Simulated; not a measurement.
# By hand: formation energy of the neutral V_Co in CoSi2 (Fm-3m)

Subject: the formation energy of the neutral V_Co in CoSi2 (Fm-3m). Reaction: 32 CoSi2 (Fm-3m) → cell A + Co (hcp).

A: a supercell of 96 sites of CoSi2 (Fm-3m) with one empty Co site amid 8 Si; an odd number of electrons; spin state with PBE: no moments.

Co (hcp, P6₃/mmc), 2 atoms in the cell; spin state with PBE: parallel moments, net moment 3.2 μB a cell.

Setting: static, neutral cells (PAW) whose structures rest at the PBE level. The program runs with its default PAW set. Other levels take these structures. The lattices are those relaxed with PBE, so at other levels the solids can be strained, which adds to the spread. Larger cells are relaxed from a start prepared with the learned potential CHGNet till forces fall under 0.03 eV/Å, which some starts already meet. A dispersion term (D3(BJ), or D4 for r2SCAN) was computed beside these levels and is taken off wherever the name lacks it. The PAW files were made for PBE and serve at the other functionals too. Space groups of crystals are read within 0.01 Å. No search over spin orders was made beyond those shown. Mesh and cell size may move defect energies by 0.1 eV or more. The value holds for the reservoirs listed; other chemical potentials shift it. Cell A has symmetry Pm-3m within 0.02 Å and got no random move, so less symmetric positions, which may lie lower, weren't tried. The state moves with the level: Co (hcp) has a net moment of 3.5 μB with r2SCAN and 3.2 μB with PBE.

Total energies of the cells in eV, at zero smearing width. They compare only within one column; the weights balance every element.

```json
[
 {"cell": "A: CoSi2:V_Co", "atoms": "95", "weight": "+1", "r2SCAN": "-200013.83750", "PBE+D3(BJ)": "-199686.34193"},
 {"cell": "Co (hcp)", "atoms": "2", "weight": "+1/2", "r2SCAN": "-10263.04574", "PBE+D3(BJ)": "-10253.13539"},
 {"cell": "CoSi2 (Fm-3m)", "atoms": "96", "weight": "−1", "r2SCAN": "-205147.68568", "PBE+D3(BJ)": "-204815.50733"}
]
```

r2SCAN: (-200013.83750) + 1/2 × (-10263.04574) − (-205147.68568) = 2.325 eV.

PBE+D3(BJ): (-199686.34193) + 1/2 × (-10253.13539) − (-204815.50733) = 2.598 eV.

What follows from the r2SCAN value: The value above is the Co-rich limit, with Co (hcp) as reservoir. The host forms with -0.41 eV/atom at this level, so before it gives way to its other element Δμ(Co) can go down to -0.41 × 3 = -1.23 eV (other compounds may narrow the range). The defect releases 1 Co, so the Co-poor limit is 2.33 + 1 × (-1.23) = 1.10 eV.

With the reservoirs of the reaction as written, and without entropy terms or charged states, the share of sites that hold the defect in equilibrium is exp(−2.33 eV/k_BT) = 1.8×10^-12 at 1000 K.
